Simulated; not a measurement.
BaSnO$_{3}$ under load (space group P4/mmm), PBEsol with spin-orbit coupling, rigid bands. Condition of this run: biaxial stress xx = yy = -2 GPa (compression positive) (the target of the relaxation). Band gap 0.74 eV, N_c = 1.61e18 cm⁻³ and N_v = 2.91e20 cm⁻³ at 300 K, conductivity masses along x (a = (4.15, 0.00, 0.00) Å; b = (0.00, 4.15, 0.00) Å; c = (0.00, 0.00, 4.11) Å) of 0.162 mₑ (electrons) and 2.07 mₑ (holes). Take k_BT = 0.02585 eV.

Question: Find the intrinsic carrier density and the intrinsic Fermi level.

Answer: n_i = √(N_c N_v) exp(−E_g/2k_BT) = 2.16e19 × exp(−14.31) = 1.3e13 cm⁻³. The level lies (k_BT/2) ln(N_v/N_c) = 67 meV from mid-gap (positive towards the conduction band). Each 0.1 eV added to the gap lowers n_i by a factor of 6.9.

Question: What built-in voltage has an abrupt junction with N_A = 1e16 and N_D = 1e17 cm⁻³, all dopants ionised?

Answer: V_bi = E_g/e − (k_BT/e) ln(N_c N_v/(N_A N_D)) = 0.74 − 0.02585 × 13.06 = 0.40 V, for the computed gap.

Question: What thermal injection velocity √(2k_BT/πm) limits a ballistic channel along the direction named?

Answer: 1.34e7 cm/s for electrons and 3.74e6 cm/s for holes, a ratio of √(m_h/m_e) = 3.57, for dilute carriers.

Rigid bands with the computed gap; masses take one relaxation time for all states.
